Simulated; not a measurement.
The starting structures come from a database of crystals and need not be the phases stable at ambient conditions.

By PBEsol, the system below comes out a metal.

Number of open channels of spin up (imposed ferromagnetic order) at the Fermi level over the two-dimensional zone of Mn5Ge3 (P6_3/mcm, not sure to be the ambient phase, 16 atoms a cell, 14.0 Å³ an atom, -10 GPa at this level), current along the normal of (100), in fractions of the in-plane reciprocal vectors; no spin-orbit coupling.

Method: PBEsol (plane waves, PAW).

```
|05333153300033513335|
|33355353333333535533|
|98155153311133515518|
|66553150111110513556|
|68366151111111516638|
|66553033111113303556|
|66863033311133303686|
|66553033111113303556|
|68366151111111516638|
|66553150111110513556|
|98155153311133515518|
|33355353333333535533|
|05333153300033513335|
|03033333300033333303|
```
Scale: ten equal steps from 0 (start of '0') to 6 (end of '9'), in the order '0123456789'; x runs from -0.500 to 0.450, y from -0.500 (bottom) to 0.429 (top).

Task: The cell's area is 35.98 Å². Estimate the mean number of channels and the conductance per area of one spin.

Result: Mean 2.13 channels, 9 % of the zone closed; G/A = 3.874 × 10⁻⁵ S × 2.13 / 35.98 Å² = 0.23 × 10¹⁵ S/m².
